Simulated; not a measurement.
1T (CdI2-type) PtTe2, treated with r²SCAN (PAW).

Run with plane-wave cutoff 560 eV, 18×18×12 k mesh (along the axes of the cell as run), Fermi–Dirac smearing 0.05 eV, scalar-relativistic PAW data made under PBE.

The cell is scaled about its equilibrium volume:

Shape and atoms are relaxed at each volume.

```csv
V (Å³/atom),P (GPa),c (Å),a (Å)
24.991,1.36,5.300,4.041
25.512,0.57,5.399,4.046
26.032,0.00,5.505,4.047
26.553,-0.37,5.620,4.046
27.074,-0.58,5.740,4.042
```

Note: for a layered or molecular solid the relaxed cell lies over 5 % above the published volume, where the minimum can be shallow; the cell comes from a level without a dispersion term, which matters for the spacing of layers, chains or molecules; the bulk modulus comes from volumes at which shape and atoms were relaxed.

The program is a first-principles code.
